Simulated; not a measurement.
A structure of Ge 3C slid on a glide plane off equilibrium:

```
CELL_PARAMETERS angstrom
      4.07294     0.00000     0.00000
     -2.03647     3.52727     0.00000
      1.62917     0.00000    19.95323
ATOMIC_POSITIONS crystal
  Ge 0.00000 0.00000 0.00000
  Ge 0.95000 0.00000 0.12500
  Ge 0.26667 0.66667 0.16667
  Ge 0.21667 0.66667 0.29167
  Ge 0.53333 0.33333 0.33333
  Ge 0.48333 0.33333 0.45833
  Ge 0.80000 0.00000 0.50000
  Ge 0.75000 0.00000 0.62500
  Ge 0.06667 0.66667 0.66667
  Ge 0.01667 0.66667 0.79167
  Ge 0.33333 0.33333 0.83333
  Ge 0.28333 0.33333 0.95833
```

Method: PBE (plane waves to 420 eV, PAW). Scalar-relativistic, without spin–orbit coupling. Its k-point mesh 12×12×2, Fermi–Dirac width 0.01 eV.

What forces act on the atoms (eV/Å, in the order given)?


| atom | Fx | Fy | Fz |
|---|---|---|---|
| Ge1 | -15.428 | -44.112 | 31.638 |
| Ge2 | -0.087 | -0.252 | -0.021 |
| Ge3 | 0.015 | 0.030 | 0.012 |
| Ge4 | -0.010 | -0.042 | -0.040 |
| Ge5 | 0.008 | 0.019 | 0.015 |
| Ge6 | -0.005 | -0.015 | -0.014 |
| Ge7 | 0.005 | 0.015 | 0.014 |
| Ge8 | -0.008 | -0.019 | -0.015 |
| Ge9 | 0.010 | 0.042 | 0.040 |
| Ge10 | -0.015 | -0.030 | -0.012 |
| Ge11 | 0.087 | 0.252 | 0.021 |
| Ge12 | 15.428 | 44.112 | -31.638 |
